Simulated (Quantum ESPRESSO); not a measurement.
## σyy against uniaxial strain in rock-salt MgSe (space group 225): C12 (Quantum ESPRESSO, PBE)

```yaml
crystal:
  lattice:
    - [0.00000, 2.75567, 2.75567]
    - [2.71433, 0.00000, 2.75567]
    - [2.71433, 2.75567, 0.00000]
  atoms:
    - { symbol: Mg, position: [0.00000, 0.00000, 0.00000] }
    - { symbol: Se, position: [0.50000, 0.50000, 0.50000] }
```

Computed with PBE, PSlibrary PAW (PBE) pseudopotentials (plane waves; Quantum ESPRESSO). Settings: ecutwfc = 143 Ry; ecutrho = 858 Ry; occupations = smearing; smearing = fd; degauss = 0.000734986 Ry; potentials = {Mg: Mg.pbe-spn-kjpaw_psl.1.0.0.UPF, Se: Se.pbe-n-kjpaw_psl.1.0.0.UPF}; K_POINTS = automatic 12 12 12 0 0 0; conv_thr = 1e-10 Ry; mixing_beta = 0.5. The cell above is the first row's. The rows stretch one cube axis (x) by the strain ε and hold the other two. Stress is positive in tension. In all rows fractional positions and the k mesh are held.

```
ε (%)  σyy (GPa)
-----  ---------
-1.5      -0.484
-1.0      -0.306
-0.5      -0.132
0.0        0.039
0.5        0.206
1.0        0.368
1.5        0.528
2.0            ?
```

Q: Fit σyy against ε with a parabola, and predict the withheld value at ε = 2.0.

A: Least squares gives σyy = 0.0388 + 0.33729·ε - 0.00752·ε². Residuals (row less fit): 0.0001, 0.0000, -0.0003, 0.0002, 0.0004, -0.0006, 0.0002; standard error 0.0004 (degrees of freedom: 4). The slope at ε = 0, 0.33729 GPa per cent, gives C12 ≈ 100 × 0.33729 = 34 GPa, for the static lattice. At the withheld row, σyy = 0.0388 + 0.33729 × 2.0 - 0.00752 × 2.0² = 0.6833 GPa. The calculation gives 0.683 GPa, which the fit meets to the printed digits. The row lies outside the fitted rows, so this is an extrapolation. From the scatter of the fitted rows alone, a prediction at this place has a standard error of 0.0008 GPa, so the miss is 0.4 times that.

Carrying the step between the two nearest rows on in a straight line would have given 0.688, off by 0.005; series whose last step already gives the withheld value aren't shown. The reference cell has the volume at which an earlier scan in this program and functional put its minimum by a fit. This is one of several polymorphs. The runs keep the symmetry of the cell, so they don't test it for distortions. The unstrained cell stands at a pressure of -0.04 GPa, and the constants belong to that pressure. By symmetry this strain leaves no force on the atoms; the largest in the rows is 0.000 eV/Å. Cutoffs and mesh are single choices, not tested for convergence of this quantity. Series with a scatter that would blur these digits, or in which a gap closes, are not shown. Strain series were run only where this level's volume lies within 10 % of a first guess from the measured size.
